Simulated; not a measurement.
Structures of equal composition on the (111) surface of silicon (Si plane on top): (√3x√3)R30° B adatom at H3; (√3x√3)R30° B adatom at T4. The slabs share one bottom face, and each structure is named by its start. These are constructed structures in small cells; real faces may alloy, dewet or reconstruct in larger ones, and not all known structures of the face are among them. Slabs of about 13 Å with all that they carry, Fermi-Dirac smearing of 0.025 eV. Bottom of the slabs: F caps. Relaxed from the named starts with such symmetry as they have, on meshes of like density; energies extrapolated to zero smearing; no spin-orbit coupling, no U. Spin-polarised runs, if any, are marked in brackets, and their order is one that fits the cell; the others ran without spin. Where a second, spin-polarised start was run, the lower counts.

Computed with r2SCAN, at the PBE geometry (plane waves to 500 eV, PAW).

Task: Put the candidates in order of energy per 1x1 cell, lowest first, for r2SCAN, at the PBE geometry.

Result: (√3x√3)R30° B adatom at T4 (0.000 eV (3 B–Si bonds formed)), (√3x√3)R30° B adatom at H3 (0.514 eV, no gap over 0.04 eV on the mesh)
